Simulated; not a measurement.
## HBN (√19×√19) on SnS2 (3×3), twisted by 156.6° (SnS2 octahedral (1T); layers strained to one cell)

Calculation: PBE+D3(BJ) (plane waves to 420 eV, PAW). No spin–orbit coupling. Its k-point mesh 3×3×1, Fermi–Dirac width 0.01 eV. A dipole correction is on.

* **gap between facing atomic planes**: 3.37 Å
* **step of the vacuum level across the stack (top less bottom)**: -0.20 eV
* **in-plane strain of hBN against the same sheet relaxed alone**: +0.5 %
* **interaction energy of the frozen layers**: -14.9 meV/Å²
* **interaction energy without the D3 term at this geometry**: +2.7 meV/Å²
* **PBE gap over the mesh and listed points off it**: 0.86 eV
* **valence and conduction edges under the vacuum level of the lower face**: 6.06 and 5.20 eV
* **valence and conduction offsets, upper less lower, from the shift of the potential inside the sheets**: +0.72 and +3.78 eV
* **pair of offsets from the separate layers' vacuum levels**: +0.94 and +4.00 eV
* **alignment**: type II (staggered)

```xyz
65
Lattice="10.9929 0.0000 0.0000 -5.4964 9.5201 0.0000 0.0000 0.0000 24.4100" Properties=species:S:1:pos:R:3 pbc="T T T"
S      1.8364     1.0589     9.0335
S      0.0014     4.2325     9.0382
S     -1.8317     7.4026     9.0382
S      5.4963     1.0608     9.0404
S      3.6669     4.2298     9.0404
S      1.8303     7.4051     9.0382
S      9.1576     1.0610     9.0335
S      7.3261     4.2295     9.0404
S      5.4952     7.4003     9.0335
Sn     0.0000     0.0000    10.5117
Sn    -1.8305     3.1741    10.5216
Sn    -3.6658     6.3460    10.5216
Sn     3.6641    -0.0018    10.5216
Sn     1.8335     3.1724    10.5216
Sn     0.0000     6.3467    10.5242
Sn     7.3287     0.0017    10.5216
Sn     5.4964     3.1734    10.5290
Sn     3.6628     6.3477    10.5216
S      0.0025     2.1102    12.0005
S     -1.8335     5.2894    12.0064
S     -3.6702     8.4628    12.0005
S      3.6622     2.1101    12.0074
S      1.8324     5.2875    12.0064
S      0.0011     8.4633    12.0064
S      7.3343     2.1165    12.0074
S      5.4927     5.2935    12.0074
S      3.6677     8.4672    12.0005
B     -2.0249     4.8438    15.3741
B     -2.3144     7.3489    15.3850
B     -4.6281     8.3511    15.3793
B      0.5782     1.3365    15.3793
B      0.2893     3.8413    15.3850
B      0.0000     6.3467    15.3771
B      2.8928     0.3339    15.3803
B      2.6038     2.8393    15.3778
B      2.3141     5.3446    15.3741
B      2.0252     7.8500    15.3850
B     -0.2891     8.8518    15.3741
B      4.9176     1.8374    15.3810
B      4.6288     4.3426    15.3810
B      4.3392     6.8479    15.3803
B      7.2320     0.8353    15.3778
B      6.9428     3.3401    15.3810
B      6.6535     5.8455    15.3778
B      4.0499     9.3526    15.3793
B      9.2573     2.3383    15.3803
N     -2.8932     6.0129    15.3802
N     -3.1818     8.5181    15.3961
N      0.0000     0.0000    15.3746
N     -0.2896     2.5056    15.3961
N     -0.5783     5.0105    15.3801
N     -0.8680     7.5156    15.3801
N      2.0249     1.5032    15.3756
N      1.7357     4.0081    15.3802
N      1.4463     6.5140    15.3801
N      1.1575     9.0192    15.3802
N      4.3393     0.5010    15.3756
N      4.0502     3.0068    15.3863
N      3.7606     5.5117    15.3756
N      3.4713     8.0166    15.3961
N      6.3638     2.0042    15.3863
N      6.0753     4.5091    15.3863
N      5.7858     7.0149    15.3756
N      8.6786     1.0020    15.3756
N      8.3894     3.5074    15.3756
```
